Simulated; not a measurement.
Here is the system:

```
CELL_PARAMETERS angstrom
      3.57592     0.00000     0.00000
     -1.78796     3.09684     0.00000
      0.00000     0.00000     4.40244
ATOMIC_POSITIONS crystal
  Pt 0.00000 0.00000 0.00000
  S  0.66667 0.33333 0.26875
  S  0.33333 0.66667 0.73125
```

No spin polarisation.

Computed with DFT with PBEsol-D3(BJ), PAW potentials and a 420 eV plane-wave cutoff, no spin-orbit coupling. Γ-centred 19×19×13 mesh, Fermi–Dirac width 0.1 eV.

**Question.** What band gap does the calculation give?

**Answer.** Zero.

**Question.** Estimate the pressure (mean of the normal stresses, compression positive).

**Answer.** -1.4 GPa.

**Question.** Estimate the space group.

**Answer.** P-3m1 (No. 164).

The cells carry an imposed strain or load. Whether these cells are dynamically stable was not tested. The final runs are not spin-polarised. The cell was made from PtS$_{2}$ in the CdI2 type structure (space group P-3m1, No. 164; layered) by this change: isotropic strain +0.46 %. Relaxation with PBEsol-D3(BJ) had pulled the layers much closer together than in real PtS2, which is a semiconductor. The zero gap and the pressure belong to this collapsed cell, not to the real material.
